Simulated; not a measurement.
Time series of an NVE run of Mo (bcc), cell Mo54, started from the crystal, held near 10 GPa [in the run: it stayed crystalline; density 10.43 g/cm³, volume -2 % from the start crystal's]. Method: PBE (plane waves, PAW, a single k-point). Free energies are counted from the first row's. On the run's last frame a denser k-mesh moved the forces by 0.100 eV/Å rms, the static pressure by 0.58 GPa and the free energy by -6 meV/atom, which is about how far such values are converged.

```csv
t (fs),F − F0 (eV),E_kin (eV),P (GPa)
0.0,0.000,1.963,9.97
168.0,0.041,1.923,9.95
336.0,0.083,1.881,9.96
504.0,-0.447,2.409,9.75
672.0,0.170,1.794,10.00
840.0,0.022,1.941,9.96
1008.0,0.075,1.889,9.97
1176.0,0.013,1.950,9.89
1344.0,0.087,1.876,9.95
1512.0,0.128,1.835,9.95
1680.0,0.231,1.732,10.06
1848.0,0.142,1.821,9.95
2016.0,0.002,1.961,9.93
2184.0,0.173,1.791,10.02
2352.0,-0.114,2.076,9.86
2520.0,0.102,1.862,10.00
2688.0,0.179,1.784,10.00
2856.0,0.115,1.849,9.99
3024.0,0.152,1.812,10.00
3192.0,-0.021,1.984,9.96
3360.0,0.012,1.951,9.98
3528.0,0.009,1.954,9.94
3696.0,-0.089,2.052,9.85
3864.0,0.055,1.909,9.95
4032.0,0.107,1.857,10.06
4200.0,0.240,1.723,10.05
4368.0,-0.262,2.225,9.83
4536.0,-0.033,1.996,9.86
4704.0,-0.109,2.072,9.91
4872.0,0.085,1.878,10.05
```

Task: Estimate the mean temperature and pressure of the run and judge its energy conservation.

Result: With 3N − 3 = 159 degrees of freedom, T = 2⟨E_kin⟩/((3N − 3)k_B) = 279 K over all steps; mean pressure 9.95 GPa; F + E_kin drifts by 0.00 meV/atom per ps, negligible against the kinetic energy of 35 meV/atom.
